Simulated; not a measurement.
Structure of amorphous Ga₂₄O₃₇Be (periodic cell):

```
CELL_PARAMETERS angstrom
      9.10130    -0.08715    -0.04776
     -0.08715     9.08709    -0.17823
     -0.04776    -0.17823     9.23899
ATOMIC_POSITIONS crystal
  Ga 0.71589 0.50307 0.19457
  Ga 0.28149 0.88313 0.29586
  Ga 0.05276 0.14247 0.75972
  Ga 0.29984 0.99841 0.97616
  Ga 0.96178 0.90626 0.09354
  Ga 0.64849 0.96175 0.90535
  Ga 0.18960 0.89252 0.60635
  Ga 0.29847 0.58117 0.48075
  Ga 0.79340 0.64044 0.87055
  Ga 0.50998 0.18196 0.17076
  Ga 0.41388 0.57200 0.14814
  Ga 0.81517 0.91540 0.59455
  Ga 0.99458 0.48332 0.65214
  Ga 0.82305 0.26122 0.01587
  Ga 0.69549 0.60522 0.55683
  Ga 0.48911 0.33745 0.47018
  Ga 0.14065 0.23820 0.15825
  Ga 0.73792 0.23934 0.66548
  Ga 0.86947 0.15129 0.32997
  Ga 0.52990 0.03694 0.53184
  Ga 0.42060 0.69502 0.81937
  Ga 0.99530 0.66954 0.34463
  Ga 0.63598 0.85214 0.26031
  Ga 0.10579 0.57450 0.01301
  O  0.63980 0.86607 0.46416
  O  0.17602 0.91032 0.11071
  O  0.07719 0.19337 0.34607
  O  0.79658 0.61006 0.36034
  O  0.81260 0.30772 0.21984
  O  0.31348 0.60821 0.97118
  O  0.81144 0.84280 0.94899
  O  0.08357 0.55071 0.48426
  O  0.82259 0.96036 0.23867
  O  0.29265 0.71332 0.65571
  O  0.33454 0.98176 0.49024
  O  0.64484 0.13779 0.01755
  O  0.00129 0.57809 0.83772
  O  0.66617 0.00245 0.71243
  O  0.00574 0.96229 0.66324
  O  0.99434 0.12846 0.04703
  O  0.32026 0.67430 0.30127
  O  0.09494 0.30008 0.63740
  O  0.51404 0.53954 0.49333
  O  0.45621 0.88422 0.90655
  O  0.32327 0.17914 0.08178
  O  0.53344 0.23329 0.63769
  O  0.79646 0.43049 0.61506
  O  0.81690 0.11837 0.51588
  O  0.78166 0.47312 0.00090
  O  0.10250 0.84018 0.40801
  O  0.56156 0.17718 0.36657
  O  0.84046 0.71950 0.64744
  O  0.22874 0.04577 0.79621
  O  0.87141 0.22358 0.81876
  O  0.60079 0.67917 0.14873
  O  0.14975 0.43548 0.14035
  O  0.98976 0.69512 0.13932
  O  0.46369 0.95348 0.20809
  O  0.52101 0.40412 0.19197
  O  0.60453 0.62810 0.77795
  O  0.29369 0.36997 0.44140
  Be 0.14994 0.28681 0.47545
```

Methods: PBE, scalar-relativistic without spin-orbit coupling; r2SCAN, scalar-relativistic without spin-orbit coupling; HSE06, scalar-relativistic without spin-orbit coupling. Neutral PBE cell, which sets geometry, pressure and energy: sampling: a 2×2×2 Γ-centred mesh; Fermi-Dirac width 0.02 eV; no spin polarisation. Exact exchange is cut at the faces of this 9 Å cell, which leaves hybrid gaps a finite-size error.

The cell was made by melting and quenching with the CHGNet potential and then relaxed with DFT. O atoms were pushed apart during the dynamics, to hinder bonds among them. The hot cell started wider than the set density and was brought back towards it in steps. It is the lowest in DFT energy of 2 quenches. It is a model cell: composition and starting density were chosen by hand, and all elements were melted together. No dispersion term was used. The simulated quench is rapid and tends to freeze in more defects than a deposited or slowly cooled glass has. A cell of this size samples the disorder only roughly. The volume was held where the preparation left it and the shape relaxed.

Problem. Give the pressure and the spacing of the highest filled and lowest empty levels.

Solution. 
Pressure on a 2×2×2 Γ-centred mesh: -0.53 GPa
Largest force and stress component on that mesh (the relaxation ran on the zone centre alone): 0.06 eV/Å and 0.6 GPa
Level gap on a 2×2×2 Γ-centred mesh (PBE): 1.81 eV
Level gap at the zone centre (PBE): 1.82 eV
Level gap at the zone centre (r2SCAN): 2.36 eV
Level gap at the zone centre (HSE06): 3.52 eV
Distance between the nearest levels spread over more than a fifth of the atoms or a third of the atoms of their main element (six at least) (PBE, zone centre): 1.88 eV

Problem. At PBE and the zone centre, how localised are the states just below and above the Fermi level (participation number: the atoms over which a state spreads)?

Solution. The highest filled state is spread over 8.4 atoms' worth, largest on O58, with weights by element (charge in smoothed Voronoi cells) O 0.95, Ga 0.05, Be 0.00. The lowest empty state is spread over 57.4 atoms' worth, largest on Ga5, with weights by element (charge in smoothed Voronoi cells) O 0.53, Ga 0.47, Be 0.01.

At PBE the levels at the filled edge of the gap are localised (band-tail or defect states).

Neighbours within Ga-Ga 2.68 Å, Ga-O 2.40 Å, Ga-Be 2.40 Å, O-O 1.58 Å, O-Be 1.94 Å, Be-Be 2.11 Å count as bonded. Two cations that share two anions don't count as bonded, nor two that share one unless they lie closer than Ga-Ga 2.61 Å, Ga-Be 2.33 Å, Be-Be 2.05 Å.

Added carriers, by PBE, scalar-relativistic without spin-orbit coupling on the zone centre alone. Charged cells keep the cell fixed and stand in a uniform background, with no image correction, at a width of 0.01 eV; where the count is odd the moment is locked at 1 μB, unless the neutral cell bore moments. Each starts from the undistorted neutral geometry alone. PBE's self-interaction favours spread-out carriers, so it can miss traps that a hybrid finds.

Problem. What happens at PBE when the cell takes an extra electron and the atoms relax?

Solution. Relaxation lowers the charged cell by 0.01 eV. The largest moves are O32 0.02 Å, Ga3 0.02 Å, O35 0.02 Å, O60 0.02 Å. The level that holds the added charge spreads over 57.4 atoms' worth, most on Ga5 (weight 0.03): a carrier spread over the cell. No bond crosses its cut-off with a change of over 0.15 Å (metal-metal contacts aside). Made neutral again at that geometry, the cell lies +0.01 eV from the neutral start.

Problem. What happens at PBE when the cell takes a hole and the atoms relax?

Solution. Relaxation lowers the charged cell by 0.20 eV. The largest moves are Ga10 0.29 Å, O51 0.27 Å, Ga23 0.15 Å, O46 0.15 Å. The level that was emptied spreads over 2.9 atoms' worth, most on O58 (weight 0.54): a localised (trapped) carrier, which neighbours of that atom can share. Bonds broken: Ga10-O58. Made neutral again at that geometry, the cell lies +0.91 eV from the neutral start (a closed shell was imposed there, with levels 0.18 eV apart, so this is an upper bound).
